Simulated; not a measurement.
Input and output of a self-consistent single point for ZnNi (P4mm, 2 atoms in the cell) (unnamed code).

Method of the run: PBEsol, default PAW files made with PBE (plane waves; the unnamed code).

```yaml
crystal:
  lattice:
    - [2.88046, 0.00000, 0.00000]
    - [0.00000, 2.88046, 0.00000]
    - [0.00000, 0.00000, 2.88046]
  atoms:
    - { symbol: Zn, position: [0.50000, 0.50000, 0.51736] }
    - { symbol: Ni, position: [0.00000, 0.00000, 0.00000] }
```

Reference input (self-consistent single point, DFT, PBEsol, plane waves, default PAW files made with PBE): basis.ecutwfc = 420 eV; kpoints.mp_grid.grid = 11 11 11; hamiltonian.xc = pbesol; hamiltonian.pseudopotentials = {kind: paw} (the program's default PAW files); scf.occupations.method = gaussian; scf.occupations.width = 0.1 eV. This run's input differs from it in these lines:

Unnamed-code input:
```diff
@@ -12,3 +12,3 @@
   mp_grid:
-    grid: [11, 11, 11]
+    grid: [10, 10, 10]
 hamiltonian:
@@ -20,3 +20,3 @@
     method: gaussian
-    width: 0.1 eV
+    width: 0.02 eV
 output:
```

Output (repeated stretches shortened):

```
SCF iter   1: F=—  HF=-9086.389897 eV  |F-HF|=—  |Δ(HF+E_count)|=         —  Δρ=2.68e-2  dr2=1.09e-1  ethr=1.77e-3  ⟨swp⟩=5.4  Hψ=10674  notcnv=0
all-band conjugate gradients solve this SCF's bands
preconditioner: auto → none
SCF iter   2: F=—  HF=-9086.379392 eV  |F-HF|=—  |Δ(HF+E_count)|=   1.05e-2  Δρ=1.30e-2  dr2=2.97e-2  ethr=3.62e-4  ⟨swp⟩=2.0  Hψ=3869  notcnv=0  defer=20
   [... lines left out ...]
SCF iter   4: F=—  HF=-9086.376068 eV  |F-HF|=—  |Δ(HF+E_count)|=   3.52e-4  Δρ=8.28e-4  dr2=8.13e-5  ethr=2.63e-6  ⟨swp⟩=2.0  Hψ=4290  notcnv=0  defer=20
SCF iter   5: F=—  HF=-9086.376023 eV  |F-HF|=—  |Δ(HF+E_count)|=   4.48e-5  Δρ=1.92e-4  dr2=2.96e-6  ethr=2.71e-7  ⟨swp⟩=2.0  Hψ=3169  notcnv=0  defer=20
SCF iter   6: F=—  HF=-9086.376023 eV  |F-HF|=—  |Δ(HF+E_count)|=   7.89e-7  Δρ=3.12e-5  dr2=1.08e-7  ethr=9.86e-9  ⟨swp⟩=2.0  Hψ=4065  notcnv=0  defer=20
SCF iter   7: F=-9086.376023 eV  HF=-9086.376023 eV  |F-HF|=2.39e-9  |Δ(HF+E_count)|=   6.64e-9  Δρ=5.85e-6  dr2=2.02e-9  ethr=3.33e-10  ⟨swp⟩=5.3  Hψ=9813  notcnv=0
SCF 1 converged in 7 iterations: F = -9086.376023 eV  dr2 = 2.02e-9
Free energy (F): -9086.376023 eV
Internal energy: -9086.375424 eV  (E = F + TS)
E sigma→0 (E₀):  -9086.375723 eV
Entropy (-TS):   -0.000598 eV (-0.299 meV/atom)
Fermi energy:    14.987792 eV
--- Forces (eV/Å), atoms counted from 1 ---
  atom   1  Zn    -0.00000000     0.00000000    -0.30324168
  atom   2  Ni    -0.00000000     0.00000000     0.30324923
--- Stress (GPa, compression-positive) ---
       -6.192768       0.000000       0.000000
        0.000000      -6.192768       0.000000
        0.000000       0.000000      -6.386755
  P = ⅓ Tr σ = -6.2574 GPa (-62.574 kbar)
  The stress holds the Pulay correction. Without it, at fixed plane waves, as pw.x and ABINIT print it: P = -6.3690 GPa
```

The run converged in 7 iterations. Against the reference run the free energy falls by 3.0 meV/atom, the pressure goes from -6.15 to -6.26 GPa and the largest force moves little (0.304 to 0.303 eV/Å). Two settings change at once here. On a fixed mesh a narrower Gaussian smearing can only raise the free energy, so its fall comes from the change of k-mesh: at these settings the energy isn't converged with the mesh to a few meV/atom.

The starting cell comes from a database of computed structures (which also holds hypothetical and non-ambient phases and stackings), without a prior relaxation at this level. Its lattice was rescaled by up to half a per cent. One atom was moved a little off its site on purpose. Spin polarisation is off. With a pressure of about -6 GPa the cell is away from its equilibrium volume at this level. The unnamed code's pressure includes its estimate of the finite-basis (Pulay) stress.
